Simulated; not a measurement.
Ni2Si (1 0 0) on silicon (1 1 1) (film strained to the substrate, started from cuts of the bulks and a machine-learned relaxation; slabs Si20 and Si6Ni14, which can lie off the formulas)

A periodic stack without vacuum, Ni2Si (1 0 0) on silicon (1 1 1) (film strained to the substrate, started from cuts of the bulks and a machine-learned relaxation; slabs Si20 and Si6Ni14, which can lie off the formulas): substrate slab Si20, film Si6Ni14, surface cells [[-1, 2], [-1, 0]] and [[0, 1], [-1, 0]], film strained by -5.3 and +3.7 %, outermost planes Si/Si and Ni/Ni as cut, which need not be the usual terminations and can put a slab off its formula.

The start was prepared with a machine-learned potential, and the result is one local minimum, with the in-plane cell held and forces under 0.04 eV/Å; the film can end far from its bulk form.

Level of theory: PBE (plane waves to 420 eV, PAW). Scalar-relativistic, without spin–orbit coupling; the runs are not spin-polarised; PBE gaps are too small against experiment. Its k-point mesh 4×7×1, Fermi–Dirac width 0.05 eV.

- interface area = 25.9 Å²
- period = 24.72 Å
- heights between the nearest atoms of the two slabs at the two interfaces = 1.09 and 0.88 Å
- Ni–Si contacts across the interfaces within 1.22 times the sum of covalent radii = 15, mean 2.39 Å
- Si–Si contacts across the interfaces within 1.22 times the sum of covalent radii = 4, mean 2.61 Å

```yaml
crystal:
  lattice:
    - [6.69929, -0.00015, 0.04128]
    - [-0.00024, 3.86729, 0.07241]
    - [2.42088, -0.46682, 24.72987]
  atoms:
    - { symbol: Si, position: [0.56439, 0.20323, 0.01080] }
    - { symbol: Si, position: [0.09174, 0.70324, 0.00685] }
    - { symbol: Si, position: [0.54053, 0.20328, 0.10548] }
    - { symbol: Si, position: [0.04056, 0.70330, 0.10250] }
    - { symbol: Si, position: [0.19363, 0.20333, 0.13484] }
    - { symbol: Si, position: [0.69653, 0.70330, 0.13629] }
    - { symbol: Si, position: [0.15699, 0.20334, 0.23054] }
    - { symbol: Si, position: [0.65911, 0.70335, 0.23239] }
    - { symbol: Si, position: [0.81392, 0.20338, 0.26430] }
    - { symbol: Si, position: [0.31106, 0.70337, 0.26237] }
    - { symbol: Si, position: [0.77782, 0.20342, 0.36018] }
    - { symbol: Si, position: [0.27326, 0.70340, 0.35807] }
    - { symbol: Si, position: [0.43025, 0.20342, 0.38851] }
    - { symbol: Si, position: [0.92987, 0.70344, 0.39340] }
    - { symbol: Si, position: [0.39295, 0.20343, 0.48338] }
    - { symbol: Si, position: [0.89215, 0.70345, 0.49035] }
    - { symbol: Si, position: [0.05283, 0.20348, 0.52030] }
    - { symbol: Si, position: [0.54094, 0.70345, 0.51677] }
    - { symbol: Si, position: [0.10319, 0.20359, 0.61280] }
    - { symbol: Si, position: [0.46320, 0.70342, 0.61150] }
    - { symbol: Si, position: [0.38636, 0.70333, 0.71739] }
    - { symbol: Si, position: [0.90097, 0.20352, 0.70070] }
    - { symbol: Ni, position: [0.37798, 0.20348, 0.65672] }
    - { symbol: Ni, position: [0.70889, 0.70317, 0.67307] }
    - { symbol: Ni, position: [0.87575, 0.70398, 0.76353] }
    - { symbol: Ni, position: [0.17593, 0.20354, 0.75393] }
    - { symbol: Ni, position: [0.10636, 0.70362, 0.66805] }
    - { symbol: Ni, position: [0.57733, 0.20317, 0.73616] }
    - { symbol: Si, position: [0.67862, 0.20309, 0.81883] }
    - { symbol: Si, position: [0.44051, 0.70320, 0.91331] }
    - { symbol: Si, position: [0.14277, 0.70322, 0.81656] }
    - { symbol: Si, position: [0.93508, 0.20318, 0.94901] }
    - { symbol: Ni, position: [0.33996, 0.20303, 0.85831] }
    - { symbol: Ni, position: [0.76226, 0.70310, 0.86535] }
    - { symbol: Ni, position: [0.75370, 0.70321, 0.97114] }
    - { symbol: Ni, position: [0.26588, 0.20317, 0.96527] }
    - { symbol: Ni, position: [0.98132, 0.20313, 0.85212] }
    - { symbol: Ni, position: [0.10304, 0.70311, 0.91109] }
    - { symbol: Ni, position: [0.48929, 0.70305, 0.80155] }
    - { symbol: Ni, position: [0.62094, 0.20323, 0.91885] }
```
